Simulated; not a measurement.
```yaml
crystal:
  lattice:
    - [4.38166, 0.00000, 0.00000]
    - [0.00000, 4.38166, 0.00000]
    - [0.00000, 0.00000, 35.55752]
  atoms:
    - { symbol: Cd, position: [0.00000, 0.00000, 0.99536] }
    - { symbol: Se, position: [0.50000, 0.00000, 0.03874] }
    - { symbol: Cd, position: [0.50000, 0.50000, 0.08222] }
    - { symbol: Se, position: [0.00000, 0.50000, 0.12579] }
    - { symbol: Cd, position: [0.00000, 0.00000, 0.16932] }
    - { symbol: Se, position: [0.50000, 0.00000, 0.21288] }
    - { symbol: Cd, position: [0.50000, 0.50000, 0.25643] }
    - { symbol: Se, position: [0.00000, 0.50000, 0.29999] }
    - { symbol: Cd, position: [0.00000, 0.00000, 0.34355] }
    - { symbol: Se, position: [0.50000, 0.00000, 0.38708] }
    - { symbol: Cd, position: [0.50000, 0.50000, 0.43065] }
    - { symbol: Se, position: [0.00000, 0.50000, 0.47413] }
    - { symbol: Cd, position: [0.00000, 0.00000, 0.51751] }
    - { symbol: S, position: [0.50000, 0.00000, 0.55646] }
    - { symbol: Hg, position: [0.50000, 0.50000, 0.59658] }
    - { symbol: S, position: [0.00000, 0.50000, 0.63654] }
    - { symbol: Hg, position: [0.00000, 0.00000, 0.67652] }
    - { symbol: S, position: [0.50000, 0.00000, 0.71647] }
    - { symbol: Hg, position: [0.50000, 0.50000, 0.75643] }
    - { symbol: S, position: [0.00000, 0.50000, 0.79640] }
    - { symbol: Hg, position: [0.00000, 0.00000, 0.83635] }
    - { symbol: S, position: [0.50000, 0.00000, 0.87633] }
    - { symbol: Hg, position: [0.50000, 0.50000, 0.91629] }
    - { symbol: S, position: [0.00000, 0.50000, 0.95641] }
```

Levels used, each named beside its values: PBE (plane waves to 420 eV, PAW); HSE06 (plane waves to 420 eV, PAW); HSE06 with spin-orbit coupling (plane waves to 420 eV, PAW). Geometries and values that name no level are of the first. Values not marked SOC have no spin–orbit coupling. Its k-point mesh 7×7×1, Fermi–Dirac width 0.01 eV. HSE06 ran on meshes of its own (4×4×1, 5×5×3, 5×5×4); its edges and gaps are taken over the mesh and over extra points off it, mostly where PBE has its edges.

Q: This cell holds two materials in layers. Name them, and give its gap and band alignment.

A: A (001) superlattice of 6 double layers of CdSe and 6 of HgS (both in the zinc blende type), in-plane lattice that of CdSe; the first cation plane of HgS is replaced by that of CdSe, so both interfaces are alike; the cell holds Cd7Se6S6Hg5 (CdSe and HgS held in this type, which need not be the stable form). Offsets are the edge of HgS less that of CdSe.
* **strain of bulk HgS held on this lattice, in plane and along the normal**: +3.42 %, then -5.16 %
* **PBE gap of the superlattice over the mesh and listed points off it**: under 0.05 eV, a closing that PBE's small gaps can cause
* **HSE06 gap of the superlattice over the mesh and listed points off it**: 0.76 eV
* **HSE06+SOC gap of the superlattice over the mesh and listed points off it**: 0.72 eV
* **valence offset with the HSE06 line-up**: +0.30 eV
* **conduction offset with the HSE06 line-up**: -0.98 eV
